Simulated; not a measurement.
Surface dipole of C on the unreconstructed (111) surface of fcc Rh against coverage, at the site 'hollow Rh-Rh-Rh over Rh at depth 2.2 Å', the lowest in the largest cell among the sites where it stayed whole and in place in three cells or more (slabs this thin don't tell apart sites within some 0.05 eV). Each cell holds one C; the change of the work function counts from the clean slab in the same cell, the adsorption energy from an atom of graphite (no zero-point or thermal terms).

Calculation: PBE (plane waves to 420 eV, PAW).

Slabs of 4 planes (6.5 Å), the lower half held, dipole-corrected, Fermi-Dirac smearing 0.1 eV, no spin-orbit coupling.

| area an adsorbate A (Å²) | k-mesh | Δφ (eV) | E_ads (eV) | height (Å) | moment of the cell (μB) |
|---|---|---|---|---|---|
| 25.4 | 6x6 | 0.44 | 0.58 | 1.02 | no spin |
| 12.7 | 6x12 | 0.63 | 1.06 | 1.05 | no spin |
| 6.4 | 12x12 | 0.57 | 2.16 | 1.14 | no spin |

Work out the dipole that each adsorbate adds along the outward normal, from the Helmholtz relation, and say how it changes with coverage.

A sheet of dipoles p at n = 1/A per area shifts the vacuum level, Δφ = −e n p/ε₀, so p = −ε₀ A Δφ/e with ε₀ = 0.005526 e/(V·Å) and 1 e·Å = 4.803 D. A = 25.4 Å²: p = -0.062 e·Å = -0.30 D. A = 12.7 Å²: p = -0.044 e·Å = -0.21 D. A = 6.4 Å²: p = -0.020 e·Å = -0.10 D. The dipole points into the surface at the lowest coverage (positive end inward, raising the work function) and keeps 33 % of that size in the densest layer.

Topping's model of dipoles that weaken each other is not fitted: it wants three cells n × n with a clear dipole that keeps its sign and shrinks with coverage.

Binding. From the thinnest to the densest layer E_ads moves by 1.59 eV: binding is weaker in the densest layer. The k-meshes are equally dense in all three cells, but the slabs are thin, which leaves some hundredths of an eV open.
